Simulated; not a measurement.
A structure of diamond-type Ge, (110) cell, strained to GaAs -2.0% (held in plane at the lattice of GaAs strained by -2 %) (the substrate's cell is 0.1 % off cubic on its mesh, so the two in-plane strains differ) off equilibrium:

```xyz
4
Lattice="3.9829 0.0000 0.0000 0.0000 5.6269 0.0000 0.0000 0.0000 4.1331" Properties=species:S:1:pos:R:3 pbc="T T T"
Ge     0.0000     0.0000     0.0000
Ge     1.9914     1.4067     0.0000
Ge     1.9914     2.8135     2.0665
Ge     0.0000     4.2202     2.0665
```

Computed with PBE (plane waves to 420 eV, PAW). Spin–orbit coupling is left out. Its k-point mesh 8×6×8, Fermi–Dirac width 0.01 eV.

Problem. What forces act on the atoms (eV/Å, in the order given), and what is the pressure?

Solution. 
| atom | Fx | Fy | Fz |
|---|---|---|---|
| Ge1 | 0.000 | -0.327 | 0.000 |
| Ge2 | 0.000 | 0.327 | 0.000 |
| Ge3 | 0.000 | -0.327 | 0.000 |
| Ge4 | 0.000 | 0.327 | 0.000 |

Pressure: 2.18 GPa.
